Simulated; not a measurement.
The parent structure is RbCl in the rock salt structure (space group Fm-3m, No. 225; a = 6.6978 Å). Axes: x, y, z lie along the cube axes.

Method: PBE (plane waves to 420 eV, PAW, without spin-orbit coupling).

Before the change:

| Property | Result |
|---|---|
| Valley order | Γ 4.84 eV; X along ⟨100⟩ 6.24 eV |
| Electron mass | 0.44 mₑ (at Γ) |
| Pressure | 0.01 GPa |

The change: uniaxial strain ε_zz = +2.85 %, all other strain components held at zero, atoms relaxed at fixed cell.

Task: What happens to the valley order, electron mass and pressure?

Result: The valley order (the lowest conduction-band minima on the path, energy above the VBM, named in the base's zone) goes from Γ 4.84 eV; X along ⟨100⟩ 6.24 eV to Γ 4.74 eV; X along [100] 6.23 eV; the electron mass changes from 0.44 mₑ (at Γ) to 0.43 mₑ along z, 0.45 mₑ across (at Γ); the pressure (mean of the normal stresses, compression positive) decreases by 0.34 GPa (0.01 GPa → -0.33 GPa).

The levels and masses belong to the bands next to the band gap. Effective masses come from finite differences of ±0.01 Å⁻¹. Whether these cells are dynamically stable was not tested.

The program is an electronic-structure code.
